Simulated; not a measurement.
A structure of polar orthorhombic HfO2 with two Y and one O vacancy, 48 sites off equilibrium:

```
CELL_PARAMETERS angstrom
     10.58774     0.00000     0.00000
      0.00000    10.13816     0.00000
      0.00000     0.00000     5.10122
ATOMIC_POSITIONS crystal
  Y  0.25228 0.36378 0.27972
  Hf 0.26473 0.86759 0.26797
  Hf 0.76401 0.36410 0.25306
  Hf 0.77341 0.87084 0.25435
  Y  0.49486 0.36511 0.74966
  Hf 0.48240 0.87386 0.76850
  Hf 0.98029 0.36372 0.75868
  Hf 0.98492 0.86439 0.75743
  Hf 0.23516 0.13419 0.77210
  Hf 0.23251 0.63651 0.76005
  Hf 0.73437 0.13079 0.76293
  Hf 0.73451 0.63310 0.75192
  Hf 0.01545 0.13033 0.26971
  Hf 0.01762 0.63273 0.25430
  Hf 0.51427 0.13371 0.26378
  Hf 0.52568 0.65827 0.26988
  O  0.43405 0.96089 0.12709
  O  0.92540 0.46941 0.10912
  O  0.93364 0.96734 0.10819
  O  0.32519 0.48076 0.62810
  O  0.31378 0.96326 0.63267
  O  0.81512 0.46539 0.61064
  O  0.82067 0.96776 0.60941
  O  0.07014 0.02609 0.61435
  O  0.06935 0.52645 0.59777
  O  0.56658 0.03399 0.62110
  O  0.57682 0.54541 0.57763
  O  0.18649 0.03578 0.12862
  O  0.17827 0.54300 0.09823
  O  0.68177 0.02867 0.11277
  O  0.65720 0.52199 0.08177
  O  0.12471 0.25977 0.53183
  O  0.13342 0.76513 0.50532
  O  0.64017 0.26069 0.50463
  O  0.63692 0.77842 0.50090
  O  0.10539 0.26160 0.01476
  O  0.11703 0.77643 0.00903
  O  0.62105 0.26041 0.02291
  O  0.62284 0.77254 0.00055
  O  0.36985 0.23401 0.01484
  O  0.37039 0.72303 0.01808
  O  0.86267 0.23149 0.00730
  O  0.86652 0.72924 0.00780
  O  0.38061 0.21875 0.51199
  O  0.38824 0.74103 0.51374
  O  0.88272 0.23163 0.50571
  O  0.88381 0.73041 0.50728
```

Calculation: PBE (plane waves to 420 eV, PAW). Scalar-relativistic, without spin–orbit coupling. Its k-point mesh 2×2×4, Fermi–Dirac width 0.01 eV.

What forces act on the atoms (eV/Å, in the order given), and what is the pressure?


```
atom      Fx      Fy      Fz
----  ------  ------  ------
Y1    -0.418  -0.169   0.238
Hf2    0.003   0.045  -0.111
Hf3    0.083   0.036  -0.031
Hf4   -0.109  -0.039  -0.163
Y5     0.135  -0.246  -0.110
Hf6    0.058  -0.050  -0.119
Hf7    0.028   0.096   0.015
Hf8   -0.051   0.054  -0.145
Hf9    0.085   0.034   0.009
Hf10  -0.062   0.009  -0.118
Hf11   0.026  -0.099  -0.010
Hf12   0.012   0.059  -0.029
Hf13  -0.030  -0.038  -0.132
Hf14  -0.137   0.019  -0.034
Hf15  -0.061  -0.145  -0.164
Hf16   0.381   0.360   0.119
O17   -0.109   0.071   0.057
O18   -0.095  -0.016   0.010
O19    0.065  -0.053  -0.011
O20    0.312  -0.298  -0.177
O21    0.016  -0.026   0.053
O22    0.049   0.001  -0.030
O23   -0.016  -0.053   0.045
O24    0.005   0.057   0.057
O25    0.031   0.047   0.041
O26    0.021   0.012   0.058
O27   -0.225  -0.294  -0.090
O28   -0.002   0.010   0.084
O29    0.286  -0.290   0.069
O30   -0.029   0.042   0.027
O31   -0.368   0.028   0.079
O32    0.218   0.174  -0.083
O33   -0.024   0.069   0.056
O34   -0.135   0.178   0.048
O35   -0.081  -0.056   0.052
O36    0.044   0.121   0.015
O37   -0.006   0.051   0.054
O38   -0.170   0.269  -0.103
O39    0.012   0.002  -0.013
O40    0.127   0.413   0.107
O41    0.022  -0.232   0.034
O42    0.027  -0.056   0.076
O43    0.038  -0.058   0.071
O44   -0.021   0.256   0.043
O45   -0.048  -0.151   0.069
O46   -0.011  -0.045   0.035
O47    0.126  -0.101   0.054
```

Pressure: 4.75 GPa.
